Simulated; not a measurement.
Terminations of the (111) surface of fcc Ag, measured from the surface 'clean 1x1'. Atoms come from or go to: Ag: fcc Ag, In: tetragonal indium, Ir: fcc Ir, Mg: hcp Mg, N: ½ N2(g), Os: hcp Os, Pd: fcc Pd, Pt: fcc Pt, Rh: fcc Rh, Ti: hcp Ti. ΔE is the energy of forming the row's surface from that one (negative: more stable at these reservoirs); the vacuum level's shift is aligned on the shared bottom. No zero-point or thermal terms. These are constructed structures in small cells; real faces may alloy, dewet or reconstruct in larger ones, and not all known structures of the face are among them. Slabs of about 12 Å, Fermi-Dirac smearing of 0.1 eV. Bottom of the slabs: a bare face, its two planes held. Relaxed from the named starts with such symmetry as they have, on meshes of like density; energies extrapolated to zero smearing; spin only where a row says so; no spin-orbit coupling, no U. Brackets mark spin-polarised runs, whose order is one that fits the cell. A dash marks a value that is undefined for that row (no clear gap, or no work function of a gapped slab) or was not read reliably on its mesh.

The numbers are results of PBE (plane waves to 420 eV, PAW), not measurements.

```json
[
 {"surface": "(√3x√3)R30°, one Ag adatom", "atoms added per 1x1": "+0.333 Ag", "ΔE per 1x1 (eV)": "…", "shift of the vacuum level (eV)": "-0.65", "work function (eV)": "3.75"},
 {"surface": "a layer of Rh in place of the third plane", "atoms added per 1x1": "-1 Ag, +1 Rh", "ΔE per 1x1 (eV)": "0.58", "shift of the vacuum level (eV)": "-0.04", "work function (eV)": "4.35"},
 {"surface": "one added row of Ag in 3", "atoms added per 1x1": "+0.333 Ag", "ΔE per 1x1 (eV)": "0.11", "shift of the vacuum level (eV)": "-0.31", "work function (eV)": "4.12"},
 {"surface": "a pseudomorphic layer of Ir in the other hollow", "atoms added per 1x1": "+1 Ir", "ΔE per 1x1 (eV)": "1.48", "shift of the vacuum level (eV)": "1.40", "work function (eV)": "5.82"},
 {"surface": "a layer of Pt in place of the third plane", "atoms added per 1x1": "-1 Ag, +1 Pt", "ΔE per 1x1 (eV)": "…", "shift of the vacuum level (eV)": "0.00", "work function (eV)": "4.42"},
 {"surface": "a pseudomorphic layer of Ti in the other hollow", "atoms added per 1x1": "+1 Ti", "ΔE per 1x1 (eV)": "0.83", "shift of the vacuum level (eV)": "-0.17", "work function (eV)": "4.25"},
 {"surface": "a layer of Os in place of the third plane", "atoms added per 1x1": "-1 Ag, +1 Os", "ΔE per 1x1 (eV)": "1.77", "shift of the vacuum level (eV)": "-0.09", "work function (eV)": "4.24"},
 {"surface": "a layer of Mg in place of the second plane", "atoms added per 1x1": "-1 Ag, +1 Mg", "ΔE per 1x1 (eV)": "…", "shift of the vacuum level (eV)": "-0.02", "work function (eV)": "4.40"},
 {"surface": "a pseudomorphic layer of In in the other hollow", "atoms added per 1x1": "+1 In", "ΔE per 1x1 (eV)": "…", "shift of the vacuum level (eV)": "-0.61", "work function (eV)": "3.82"},
 {"surface": "a pseudomorphic layer of Pd in the other hollow", "atoms added per 1x1": "+1 Pd", "ΔE per 1x1 (eV)": "…", "shift of the vacuum level (eV)": "0.76", "work function (eV)": "5.17"},
 {"surface": "p(2x2), one Ag adatom", "atoms added per 1x1": "+0.25 Ag", "ΔE per 1x1 (eV)": "0.14", "shift of the vacuum level (eV)": "-0.56", "work function (eV)": "3.86"},
 {"surface": "(√3x√3)R30° layer of N, one a cell, on the site that continues the host's stacking", "atoms added per 1x1": "+0.333 N", "ΔE per 1x1 (eV)": "0.99", "shift of the vacuum level (eV)": "1.28", "work function (eV)": "5.70"}
]
```

Question: Complete the blanks.

Answer: 
- (√3x√3)R30°, one Ag adatom, ΔE per 1x1 (eV): 0.19
- a layer of Pt in place of the third plane, ΔE per 1x1 (eV): -0.04
- a layer of Mg in place of the second plane, ΔE per 1x1 (eV): -0.21
- a pseudomorphic layer of In in the other hollow, ΔE per 1x1 (eV): 0.00
- a pseudomorphic layer of Pd in the other hollow, ΔE per 1x1 (eV): 0.20
